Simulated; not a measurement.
**A computed series for MgF2: pressure series**

The reference is MgF2 in the rutile structure (space group P4_2/mnm, No. 136; a = 4.699 Å, c = 3.094 Å).

Cell and atoms are relaxed at each pressure within the rutile symmetry. Real MgF2 turns into other phases under high pressure, so the rows from 30 GPa up describe a hypothetical compressed rutile.

Method: Kohn–Sham DFT with the PBE functional, run with PAW and 420 eV plane waves, no spin-orbit coupling, earlier PAW set.

| pressure (GPa) | volume per atom (Å³/atom) |
|---|---|
| -2 | 11.656 |
| -1 | ? |
| 0 | 11.388 |
| 3 | 11.044 |
| 7 | 10.658 |
| 30 | 9.250 |
| 50 | 8.521 |
| 75 | 7.885 |
| 100 | 7.414 |

### Question
Fit the third-order Birch–Murnaghan form P(V) = (3B₀/2)[(V₀/V)^(7/3) − (V₀/V)^(5/3)]·[1 + (3/4)(B₀′ − 4)((V₀/V)^(2/3) − 1)] (squares taken in P) to the rows shown and predict the withheld row.

### Answer
Least squares on the printed values gives V₀ = 11.387 Å³/atom, B₀ = 92.6 GPa, B₀′ = 4.3; this predicts 11.514 Å³/atom, and the run gives 11.517 Å³/atom, 0.003 higher.

Load acts through the strain it causes; cell and atoms are relaxed under it. No phonon test of stability was made. No other phases were tried under pressure.
